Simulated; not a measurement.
ZnTe (I-4m2), PBEsol with spin-orbit coupling, rigid bands: Condition of this run: uniaxial stress zz = 1 GPa (compression positive) (the target of the relaxation). band gap 0.94 eV, N_c = 6.08e17 cm⁻³ and N_v = 4.82e18 cm⁻³ at 300 K, conductivity masses along z (a = (0.00, 3.06, 2.96) Å; b = (3.06, 0.00, 2.96) Å; c = (3.06, 3.06, 0.00) Å) of 0.0869 mₑ (electrons) and 0.280 mₑ (holes). Take k_BT = 0.02585 eV.

### Question
A film of it is 5 nm thick, with its normal along the direction named. Estimate the confinement energies in an infinite well.

### Answer
ħ²π²/(2m t²) = 0.376 eV·nm²/(m/mₑ × t²) gives 173 meV for electrons and 53.7 meV for holes, so the gap would widen to about 1.17 eV. Finite barriers and nonparabolic bands lower this, and where several valleys or bands share one edge energy, the heaviest mass along the normal sets the lowest level, not this average. Here the uniaxial stress splits the top of the valence band, so the order of the hole levels depends on that splitting as well as on the masses.

### Question
Find the intrinsic carrier density and the intrinsic Fermi level.

### Answer
n_i = √(N_c N_v) exp(−E_g/2k_BT) = 1.71e18 × exp(−18.18) = 2.2e10 cm⁻³. The level lies (k_BT/2) ln(N_v/N_c) = 27 meV from mid-gap (positive towards the conduction band). Each 0.1 eV added to the gap lowers n_i by a factor of 6.9.

### Question
What built-in voltage has an abrupt junction with N_A = 1e17 and N_D = 1e17 cm⁻³, all dopants ionised?

### Answer
V_bi = E_g/e − (k_BT/e) ln(N_c N_v/(N_A N_D)) = 0.94 − 0.02585 × 5.68 = 0.79 V. It follows the computed gap one for one.

Rigid, parabolic bands with the computed gap; masses take one relaxation time for all states. PBEsol strongly underestimates the gap of ZnTe, so the real material has an intrinsic density lower by many orders of magnitude and a clearly higher built-in voltage.
